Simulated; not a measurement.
Base system: HgSe in the zinc blende structure (space group F-43m, No. 216; a = 6.1332 Å). Axes: x, y, z lie along the cube axes.

Structures relaxed with PBEsol (PAW; 420 eV plane waves; no SOC), earlier PAW set.

Base:

Simulated powder pattern, Mo Kα, λ = 0.71073 Å (kinematic, ideal powder, no thermal factors, no anomalous dispersion; the 10 strongest lines at most, above 2 %, up to 2θ = 40°):

```tsv
2θ (°)	I/Imax (%)	hkl
11.52	100	(111)
13.31	16	(200)
18.86	74	(220)
22.16	57	(311)
26.80	14	(400)
29.26	26	(331)
30.04	7.9	(420)
32.98	30	(422)
35.04	20	(333)
38.27	9.2	(440)
```

After one change:

Simulated powder pattern, Mo Kα, λ = 0.71073 Å (kinematic, ideal powder, no thermal factors, no anomalous dispersion; the 10 strongest lines at most, above 2 %, up to 2θ = 40°):

```tsv
2θ (°)	I/Imax (%)
11.42	33
11.61	100
13.36	22
18.82	50
19.05	48
22.06	21
22.26	36
22.36	19
26.90	18
33.17	20
```

Question: What was done to the base?
(A) uniaxial stress, 1 GPa tension along x
(B) isotropic strain +1.10 %
(C) uniaxial strain ε_yy = −2.13 %
(D) biaxial strain −0.96 %, plane normal [111], relaxed out of plane

Answer: D, biaxial strain −0.96 %, plane normal [111], relaxed out of plane. Its volume per atom is 28.53 Å³ against 28.84 Å³, and its space group is R3m (No. 160).

Beyond what the load breaks, stability against distortions was not tested. The final runs are not spin-polarised.
